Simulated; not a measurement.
Consider CdSe in the wurtzite structure (space group P6_3mc, No. 186; a = 4.383 Å, c = 7.154 Å).

The change: a hydrostatic pressure of 1.8 GPa.

Levels (PAW): PBE (420 eV, spin-orbit coupling left out); r2SCAN (500 eV, spin-orbit coupling left out).

The geometry is relaxed with PBE.

| Item | Value |
|---|---|
| PBE pressure | 1.80 GPa |
| PBE band gap | 0.62 eV |

Problem. How does going to r2SCAN change the pressure and band gap, and what electron mass does r2SCAN give?

Solution. The pressure drops by 1.45 GPa, from 1.80 GPa to 0.35 GPa; the electron mass is 0.094 mₑ along c, 0.10 mₑ across (at Γ); the band gap rises by 0.495 eV to 1.12 eV.

Single points use the geometry relaxed with PBE. Their cutoffs differ, which shifts pressures a little. Load acts through the strain it causes; cell and atoms are relaxed under it. Masses are band curvatures over ±0.01 Å⁻¹ around the edge. Stability against distortions was not tested.
